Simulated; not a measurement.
Subject: the energy of configuration A over configuration B. The value is E(A) − E(B).

Cell A: a supercell of 54 sites of Ge (diamond, Fd-3m) with Si on a Ge site (1 H at 1.60 Å and 3 Ge at 2.42 Å); H off the lattice sites (1 Si at 1.60 Å and 1 Ge at 1.73 Å); the closest two of these centres are 1.6 Å apart; an odd number of electrons; spin state with PBE: no moments, k-point mesh 2×2×2.
```
CELL_PARAMETERS angstrom
     12.22156     0.00000     0.00000
      6.11078    10.58418     0.00000
      6.11078     3.52806     9.97886
ATOMIC_POSITIONS crystal
  Ge 0.99985 0.99971 0.99985
  Ge 0.08305 0.08289 0.08303
  Ge 0.99964 0.99949 0.33278
  Ge 0.08265 0.08252 0.41674
  Ge 0.99970 0.99957 0.66645
  Ge 0.08265 0.08249 0.75016
  Ge 0.99962 0.33265 0.99963
  Ge 0.08265 0.41662 0.08263
  Ge 0.99839 0.33195 0.33208
  Ge 0.07444 0.41818 0.41833
  Ge 0.00030 0.33181 0.66784
  Ge 0.08336 0.41763 0.74900
  Ge 0.99969 0.66631 0.99972
  Ge 0.08265 0.75001 0.08264
  Ge 0.00030 0.66771 0.33196
  Ge 0.08338 0.74886 0.41775
  Ge 0.99969 0.66700 0.66713
  Ge 0.08362 0.74988 0.75002
  Ge 0.33279 0.99948 0.99963
  Ge 0.41674 0.08251 0.08265
  Ge 0.33208 0.99833 0.33208
  Ge 0.41833 0.07438 0.41832
  Ge 0.33196 0.00017 0.66783
  Ge 0.41777 0.08322 0.74900
  Ge 0.33209 0.33196 0.99839
  Ge 0.41829 0.41815 0.07452
  Ge 0.31839 0.31832 0.31848
  Si 0.42944 0.42928 0.42942
  Ge 0.33389 0.33375 0.66923
  Ge 0.41777 0.41762 0.74987
  Ge 0.33196 0.66767 0.00033
  Ge 0.41775 0.74885 0.08338
  Ge 0.33390 0.66912 0.33391
  Ge 0.41776 0.74980 0.41774
  Ge 0.33337 0.66707 0.66717
  Ge 0.41713 0.75017 0.75032
  Ge 0.66644 0.99957 0.99972
  Ge 0.75015 0.08251 0.08265
  Ge 0.66786 0.00016 0.33196
  Ge 0.74902 0.08321 0.41775
  Ge 0.66714 0.99954 0.66713
  Ge 0.75001 0.08346 0.75003
  Ge 0.66783 0.33182 0.00031
  Ge 0.74899 0.41763 0.08335
  Ge 0.66925 0.33373 0.33388
  Ge 0.74986 0.41763 0.41775
  Ge 0.66720 0.33321 0.66719
  Ge 0.75030 0.41700 0.75030
  Ge 0.66712 0.66700 0.99968
  Ge 0.75000 0.74988 0.08362
  Ge 0.66719 0.66708 0.33335
  Ge 0.75031 0.75017 0.41714
  Ge 0.66688 0.66676 0.66690
  Ge 0.75005 0.74992 0.75006
  H  0.37593 0.37621 0.37606
```

Cell B: a supercell of 54 sites of Ge (diamond, Fd-3m) with Si on a Ge site (1 H at 1.57 Å and 3 Ge at 2.43 Å); H off the lattice sites (1 Si at 1.57 Å); the closest two of these centres are 1.6 Å apart; an odd number of electrons; spin state with PBE: no moments, k-point mesh 2×2×2.
```xyz
55
Lattice="12.2216 0.0000 0.0000 6.1108 10.5842 0.0000 6.1108 3.5281 9.9789" Properties=species:S:1:pos:R:3 pbc="T T T"
Ge    12.2017    -0.0123    -0.0078
Ge     2.0200     1.1654     0.8251
Ge    14.2500     1.1704     3.3196
Ge     4.0767     2.3528     4.1471
Ge     4.0537     2.3394     6.6446
Ge     6.0925     3.5168     7.4737
Ge    14.2500     3.5189    -0.0019
Ge     4.0766     4.6933     0.8371
Ge    16.3269     4.7058     3.3284
Ge     6.1880     5.8477     4.1359
Ge    18.2939     5.8687     6.6303
Ge     8.1024     7.0393     7.4867
Ge    10.1645    10.5715     9.9710
Ge     6.0926     8.2176     0.8256
Ge     6.0722     8.2066     3.3242
Ge     8.1025     9.4040     4.1422
Ge     8.1235     9.3917     6.6417
Ge    10.1622    10.5680     7.4737
Ge    10.1733     3.5241     9.9770
Ge     6.1036     1.1825     0.8372
Ge    12.2394    11.7850     3.3285
Ge     8.1589     2.4339     4.1358
Ge     8.1191     2.3232     6.6303
Ge    10.1481     3.4961     7.4866
Ge     6.1288     3.5376     0.0243
Ge     8.1590     4.7098     0.9174
Ge     8.3820     4.8386     3.4223
Si    10.6493     6.1467     4.3483
Ge    10.1350     5.8507     6.7012
Ge    12.1893     7.0365     7.5139
Ge     8.1193     7.0247    -0.0187
Ge    10.1480     8.2231     0.8018
Ge    10.1347     8.2660     3.2837
Ge    12.1890     9.4286     4.1307
Ge    12.1851     9.3754     6.6303
Ge    14.2199    10.5568     7.4655
Ge    14.2382    10.5716    -0.0078
Ge    10.1637     1.1663     0.8255
Ge    10.1438     1.1543     3.3240
Ge    12.1960     2.3138     4.1424
Ge    12.1960     2.3380     6.6419
Ge    14.2342     3.5152     7.4738
Ge    10.1439     3.5180    -0.0185
Ge    12.1961     4.6759     0.8017
Ge    12.2278     4.6424     3.2834
Ge    14.2609     5.8405     4.1309
Ge    14.2127     5.8634     6.6305
Ge    16.2532     7.0351     7.4658
Ge    12.1959     7.0406    -0.0084
Ge    14.2341     8.2171     0.8244
Ge    14.2126     8.2048     3.3194
Ge    16.2530     9.3830     4.1455
Ge    16.2635     9.3888     6.6399
Ge    18.3041    10.5670     7.4729
H     11.9327     6.8878     4.8719
```

All numbers come from an electronic-structure code, plane waves with PAW, the program's default PAW set, cutoff 420 eV, 500 eV for r2SCAN. The structures are at rest with PBE, within the held lattices; other levels are single points on them. Neutral cells; Fermi-Dirac smearing of at most 0.05 eV in the solids, energies taken to zero width. The lattices are those relaxed with PBE, so at other levels the solids can be strained, which adds to the spread. Larger cells are relaxed from a start prepared with the learned potential CHGNet till forces fall under 0.03 eV/Å, which some starts already meet. A dispersion term (D3(BJ), or D4 for r2SCAN) was computed beside these levels and is taken off wherever the name lacks it. The PAW files were made for PBE and serve at the other functionals too. Space groups of crystals are read within 0.01 Å. Nuclei at rest; no vibrational terms. No structure search was made; lower ones may exist. Values are for these cell sizes. Cell A has symmetry R3m within 0.02 Å and got no random move, so less symmetric positions, which may lie lower, weren't tried. Cell B has symmetry R3m within 0.02 Å and got no random move, so less symmetric positions, which may lie lower, weren't tried.

Q: What value does PBE give?

A: -0.18 eV for A less B, so A lies lower.

Q: How does the value move with the functional?

A: 
| Functional | value (eV) | less PBE |
|---|---|---|
| r2SCAN | -0.30 | -0.12 |

The levels shown span 0.12 eV, from r2SCAN (-0.30) to PBE (-0.18).
